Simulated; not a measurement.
We consider MgSnN₂ (Pna2₁, No. 33, 16 atoms in the cell; start mp-1029791), described by HSE06 (plane waves, PAW).

Numerical settings: plane-wave cutoff 500 eV, 4×4×4 k mesh, gaussian smearing 0.02 eV, scalar-relativistic PAW data made under PBE.

Cell (relaxed with r²SCAN):

```xyz
16
Lattice="5.9131 0.0000 0.0000 0.0000 6.8787 0.0000 0.0000 0.0000 5.4775" Properties=species:S:1:pos:R:3 pbc="T T T"
Mg     3.4487     6.0216     5.4389
Mg     2.4644     0.8571     2.7001
Mg     5.4210     2.5822     2.7001
Mg     0.4922     4.2965     5.4389
Sn     3.4495     2.5747     5.4542
Sn     2.4636     4.3040     2.7154
Sn     5.4202     6.0141     2.7154
Sn     0.4929     0.8646     5.4542
N      3.4225     2.5995     2.0538
N      2.4906     4.2792     4.7925
N      5.4472     6.0389     4.7925
N      0.4660     0.8398     2.0538
N      3.4605     6.0009     2.0671
N      2.4527     0.8778     4.8058
N      5.4092     2.5616     4.8058
N      0.5039     4.3171     2.0671
```

Q: Predict the band gap.

A: 
- band gap = 2.27 eV (on the SCF k mesh)

Note: cell and atoms aren't relaxed at this level (largest force component 0.13 eV/Å, pressure -1.3 GPa).

Spin–orbit coupling is not included.

Static lattice: no zero-point or thermal effects.

A start named mp-… is a Materials Project structure, which need not be a measured phase.

The program is a first-principles code.
